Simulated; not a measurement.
A geometry from early in the relaxation of OH on the 1x1 (100) surface of rock-salt TiC (cut with top plane C + Ti), one in a 1x1 cell, started at the site 'bridge C-Ti (span 2.2 Å)'.

Host crystal: rock-salt TiC, a metal or without a clear band gap (PBE).

```
CELL_PARAMETERS angstrom
      3.06391     0.00000     0.00000
      0.00000     3.06391     0.00000
      0.00000     0.00000    25.50000
ATOMIC_POSITIONS crystal
  C  0.00000 0.00000 0.37102
  Ti 0.50000 0.50000 0.37574
  C  0.50000 0.50000 0.45751
  Ti 0.00000 0.00000 0.45820
  C  0.00000 0.00000 0.54249
  Ti 0.50000 0.50000 0.54180
  C  0.50000 0.50000 0.62898
  Ti 0.00000 0.00000 0.62426
  O  0.25000 0.25000 0.70349
  H  0.42951 0.25000 0.73486
```

Slab: 10 atoms, 6.6 Å thick at the start under the adsorbate (thin: gaps and levels are the slab's own); k 10x10x1, smearing 0.1 eV, dipole-corrected; one frame; no symmetry held; no spin, no spin-orbit, no U, no dispersion correction.

Task: Which of the free atoms feel forces over three tenths of the largest in PBE run with an electronic-structure code, and what are they? Held atoms (counted from 1): 1, 2, 3, 4.

Result: 

| atom | Fx (eV/Å) | Fy | Fz |
|---|---|---|---|
| Ti8 | 0.32 | 0.18 | 2.27 |
| O9 | -1.10 | -0.13 | -1.21 |
| H10 | 0.67 | -0.08 | -0.42 |
